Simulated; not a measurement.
Given:

```
RuSi
1.0
    4.72028     0.00000     0.00000
    0.00000     4.72028     0.00000
    0.00000     0.00000     4.75387
Ru Si
4 4
Direct
  0.13017   0.12895   0.12929
  0.63017   0.37105   0.87071
  0.86983   0.62895   0.37071
  0.36983   0.87105   0.62929
  0.83797   0.83852   0.83669
  0.33797   0.66148   0.16331
  0.16203   0.33852   0.66331
  0.66203   0.16148   0.33669
```

No spin polarisation.

Computed with PBE (PAW, spin-orbit coupling left out). Γ-centred 10×10×10 mesh, Fermi–Dirac width 0.05 eV.

Question: Predict the band gap, gap character and pressure.

Answer: Band gap: 0.21 eV
Gap character: indirect, Γ–Z (40 % along) → k = (0.200, 0.300, 0) in the run's primitive reciprocal basis
Pressure (mean of the normal stresses, compression positive): 0.60 GPa

The cells carry an imposed strain or load. No phonon test of stability was made. The cell was made from RuSi (space group P2_13, No. 198) by this change: biaxial strain −0.33 %, plane normal [001], relaxed out of plane. The zero or small gap of RuSi can change with the level of theory.
